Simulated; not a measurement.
System: ZrO2 (Pca2₁, No. 29). Method: r²SCAN (plane waves, PAW).

Settings: plane-wave cutoff 560 eV, 6×8×8 k mesh (along the axes of the cell as run), Fermi–Dirac smearing 0.01 eV, scalar-relativistic PAW data made under PBE.

Cell (measured lattice):

```xyz
12
Lattice="5.2600 0.0000 0.0000 0.0000 5.0680 0.0000 0.0000 0.0000 5.0770" Properties=species:S:1:pos:R:3 pbc="T T T"
Zr     5.1022     3.7148     3.8077
Zr     0.1578     1.3532     1.2692
Zr     2.4722     1.3532     3.8077
Zr     2.7878     3.7148     1.2692
O      3.3611     4.7234     4.5388
O      1.8989     0.3446     2.0003
O      0.7311     0.3446     4.5388
O      4.5289     4.7234     2.0003
O      4.0555     2.3465     0.0000
O      1.2045     2.7215     2.5385
O      1.4255     2.7215     0.0000
O      3.8345     2.3465     2.5385
```

Q: Give the computed band gap, smallest direct gap on the k points sampled and direct gap at Γ.

A: 
- band gap: 4.38 eV
- smallest direct gap on the k points sampled: 4.52 eV
- direct gap at Γ: 4.92 eV

Note: cell and atoms aren't relaxed at this level (largest force component 0.20 eV/Å, pressure 2.4 GPa).

Spin–orbit coupling is not included.
